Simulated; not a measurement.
Consider a (110) superlattice of 7 layers of BeTe and 7 of ZnS (both in the zinc blende type), in-plane lattice that of Si; the cell holds Be7Te7Zn7S7. Offsets are the edge of ZnS less that of BeTe.

Values marked by level come from PBE (plane waves to 420 eV, PAW); HSE06 (plane waves to 420 eV, PAW). Geometries and values that name no level are of the first. Scalar-relativistic, without spin–orbit coupling; with elements this heavy it can move edges by tenths of an eV. Its k-point mesh 6×5×1, Fermi–Dirac width 0.01 eV. HSE06 ran on meshes of its own (5×4×5); its edges and gaps are taken over the mesh and over extra points off it, mostly where PBE has its edges.

### Question
Predict its period, gap and band alignment.

### Answer
```
Property                                                                                           Value
-----------------------------------------------------------------------  -------------------------------
period                                                                                           27.67 Å
in-plane lattice vector                                                                          3.869 Å
strain of bulk BeTe held on this lattice, in plane and along the normal  -3.39 and -3.47 %, then +1.89 %
strain of bulk ZnS held on this lattice, in plane and along the normal   +0.52 and +0.44 %, then -0.33 %
PBE gap of the superlattice over the mesh and listed points off it                               1.13 eV
valence offset, ZnS less BeTe (PBE)                                                             -1.36 eV
conduction offset, ZnS less BeTe (PBE)                                                          -0.83 eV
alignment (PBE)                                                                      type II (staggered)
valence offset, ZnS less BeTe (HSE06 edges on the PBE line-up)                                  -1.64 eV
conduction offset, ZnS less BeTe (HSE06 edges on the PBE line-up)                               -0.56 eV
alignment (HSE06 edges on the PBE line-up)                                           type II (staggered)
```
